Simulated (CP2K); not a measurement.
**CP2K run on CdF2 (Fm-3m, 3 atoms in the cell): self-consistent single point**

Level of theory: PBEsol, GPW, DZVP-MOLOPT-PBE-GTH basis, GTH-PBE potentials (POTENTIAL_UZH) in CP2K.

Input:

```
&GLOBAL
  PROJECT cdf2
  RUN_TYPE ENERGY_FORCE
  PRINT_LEVEL MEDIUM
&END GLOBAL
&FORCE_EVAL
  METHOD Quickstep
  STRESS_TENSOR ANALYTICAL
  &DFT
    BASIS_SET_FILE_NAME BASIS_MOLOPT_UZH
    POTENTIAL_FILE_NAME POTENTIAL_UZH
    &QS
      METHOD GPW
      EPS_DEFAULT 1E-10
    &END QS
    &MGRID
      CUTOFF 550
      REL_CUTOFF 60
      NGRIDS 5
    &END MGRID
    &SCF
      SCF_GUESS ATOMIC
      EPS_SCF 1E-6
      MAX_SCF 100
      ADDED_MOS 5
      &DIAGONALIZATION
        ALGORITHM STANDARD
      &END DIAGONALIZATION
      &MIXING
        METHOD BROYDEN_MIXING
        ALPHA 0.2
        NBUFFER 12
        BETA 1.5
      &END MIXING
      &SMEAR ON
        METHOD FERMI_DIRAC
        ELECTRONIC_TEMPERATURE [K] 232.09
      &END SMEAR
    &END SCF
    &KPOINTS
      SCHEME MONKHORST-PACK 7 7 7
    &END KPOINTS
    &XC
      &XC_FUNCTIONAL
        &PBE
          PARAMETRIZATION PBESOL
        &END PBE
      &END XC_FUNCTIONAL
    &END XC
    &PRINT
      &MO
        EIGENVALUES T
        OCCUPATION_NUMBERS T
        NDIGITS 8
        FILENAME mo
        &EACH
          QS_SCF 0
        &END EACH
        ADD_LAST NUMERIC
      &END MO
      &MULLIKEN ON
      &END MULLIKEN
    &END PRINT
  &END DFT
  &SUBSYS
    &CELL
      A 3.84775500 0.00000000 0.00000000
      B 1.92387800 3.33225400 0.00000000
      C 1.92387800 1.11075100 3.14167900
      PERIODIC XYZ
    &END CELL
    &COORD
      SCALED
      Cd       0.00000000     0.00000000     0.00000000
      F        0.25000000     0.25000000     0.25000000
      F        0.75000000     0.75000000     0.75000000
    &END COORD
    &KIND Cd
      BASIS_SET DZVP-MOLOPT-PBE-GTH-q12
      POTENTIAL GTH-PBE-q12
    &END KIND
    &KIND F
      BASIS_SET DZVP-MOLOPT-PBE-GTH-q7
      POTENTIAL GTH-PBE-q7
    &END KIND
  &END SUBSYS
  &PRINT
    &FORCES ON
    &END FORCES
    &STRESS_TENSOR ON
    &END STRESS_TENSOR
  &END PRINT
&END FORCE_EVAL
```

Output (repeated stretches shortened):

```
 GLOBAL| Method name                                                        CP2K
 GLOBAL| Project name                                                       cdf2
 GLOBAL| Run type                                                   ENERGY_FORCE

 CELL| Volume [angstrom^3]:                                            40.281656
 CELL| Vector a [angstrom]:       3.848     0.000     0.000   |a| =     3.847755
 CELL| Vector b [angstrom]:       1.924     3.332     0.000   |b| =     3.847756
 CELL| Vector c [angstrom]:       1.924     1.111     3.142   |c| =     3.847755
 CELL| Angle (b,c), alpha [degree]:                                    60.000001
 CELL| Angle (a,c), beta  [degree]:                                    59.999994
 CELL| Angle (a,b), gamma [degree]:                                    59.999997
 CELL| Numerically orthorhombic:                                              NO
 CELL| Periodicity                                                           XYZ

 DFT| Spin restricted Kohn-Sham (RKS) calculation                            RKS
 DFT| Multiplicity                                                             1
 DFT| Number of spin states                                                    1
 DFT| Charge                                                                   0
 DFT| XC density smoothing                                                  NONE
 DFT| XC derivatives                                                          PW

 QS| Method:                                                                 GPW
 QS| Density plane wave grid type                        NON-SPHERICAL FULLSPACE
 QS| Number of grid levels:                                                    5
 QS| Density cutoff [a.u.]:                                                275.0
 QS| Multi grid cutoff [a.u.]: 1) grid level                               275.0
   [... lines left out ...]
 BRILLOUIN| Wavefunction type                                            COMPLEX
 BRILLOUIN| List of Kpoints [2 Pi/Bohr]                                      172
 BRILLOUIN| Number           Weight            X              Y              Z
 BRILLOUIN|     1           0.00583       -0.42857       -0.42857       -0.42857
 BRILLOUIN|     2           0.00583       -0.42857       -0.42857       -0.28571
 BRILLOUIN|     3           0.00583       -0.42857       -0.42857       -0.14286
   [... 169 lines left out ...]
 *******************************************************************************

 Extrapolation method: initial_guess

 Re-scaling the density matrix to get the right number of electrons
                  # Electrons              Trace(P)               Scaling factor
                           26                26.000                        1.000

 Number of electrons:                                                         26
 Number of occupied orbitals:                                                 13
 Number of molecular orbitals:                                                18

 Number of orbital functions:                                                 51
 Number of independent orbital functions:                                     51
 SCF WAVEFUNCTION OPTIMIZATION

  Step     Update method      Time    Convergence         Total energy    Change
     1 NoMix/Diag. 0.20E+00      -     1.61936584       -94.3806936678 -9.44E+01
     2 Broy./Diag. 0.20E+00      -     0.02987144       -91.5325044940  2.85E+00
     3 Broy./Diag. 0.20E+00      -     0.06617680       -93.2403930332 -1.71E+00
     4 Broy./Diag. 0.20E+00      -     0.01847105       -94.5688712848 -1.33E+00
     5 Broy./Diag. 0.20E+00      -     0.02939885       -94.1179311906  4.51E-01
     6 Broy./Diag. 0.20E+00      -     0.00333017       -94.4162632669 -2.98E-01
     7 Broy./Diag. 0.20E+00      -     0.00189895       -94.3814971152  3.48E-02
   [... 4 lines left out ...]
    12 Broy./Diag. 0.20E+00      -     0.00001117       -94.3935247706 -3.00E-04
    13 Broy./Diag. 0.20E+00      -     0.00002065       -94.3936281047 -1.03E-04
    14 Broy./Diag. 0.20E+00      -     0.00000342       -94.3938503362 -2.22E-04
    15 Broy./Diag. 0.20E+00      -     0.00000189       -94.3938003784  5.00E-05
    16 Broy./Diag. 0.20E+00      -     0.00000018       -94.3938297309 -2.94E-05
  *** SCF run converged in    16 steps ***

  Electronic density on regular grids:        -25.9999999947        0.0000000053
  Core density on regular grids:               25.9999999983       -0.0000000017
  Total charge density on r-space grids:        0.0000000036
  Total charge density g-space grids:           0.0000000036

  Overlap energy of the core charge distribution:               0.00000000000703
  Self energy of the core charge distribution:               -202.56408383565596
  Core Hamiltonian energy:                                     60.38997844930466
  Hartree energy:                                              63.53731939180108
  Exchange-correlation energy:                                -15.75704373632498
  Electronic entropic energy:                                  -0.00000000000000
  Fermi energy:                                                 0.11573164587365

  Total energy:                                               -94.39382973086819
  Total energy (extrapolated to T->0):                        -94.39382973086819

                     Mulliken Population Analysis

 #  Atom  Element  Kind  Atomic population                           Net charge
       1     Cd       1         10.761405                              1.238595
       2     F        2          7.619298                             -0.619298
       3     F        2          7.619298                             -0.619298
 # Total charge                             26.000000                  0.000000

 ENERGY| Total FORCE_EVAL ( QS ) energy [hartree]            -94.393831973609196

 FORCES| Atomic forces [hartree/bohr]
 FORCES|   Atom     x               y               z               |f|
 FORCES|      1 -2.95251795E-14 -3.64230780E-14 -4.31918877E-14   6.37488509E-14
 FORCES|      2  1.17260518E-06  6.55898076E-07  5.02554189E-07   1.43449151E-06
 FORCES|      3 -1.17260621E-06 -6.55898729E-07 -5.02554844E-07   1.43449289E-06
 FORCES| Sum    -1.06591962E-12 -6.88943131E-13 -6.98663707E-13
 FORCES| Total atomic force                                       1.44877819E-12

 STRESS| Analytical stress tensor [bar]
 STRESS|                        x                   y                   z
 STRESS|      x       -1.56294118043E+04   3.31804277044E+01   2.34620998424E+01
 STRESS|      y        3.31804277044E+01  -1.56676221594E+04   1.35757575872E+01
 STRESS|      z        2.34620998424E+01   1.35757575872E+01  -1.56771614927E+04
 STRESS| 1/3 Trace                                            -1.56580651521E+04
```

The run converged in 16 iterations.

The starting cell comes from a database of computed structures (which also holds hypothetical and non-ambient phases and stackings), without a prior relaxation at this level. Its lattice was rescaled by a random factor within 2.5 % of one. Values carry the incompleteness of an atom-centred basis. The potentials were made for another functional than the one used.
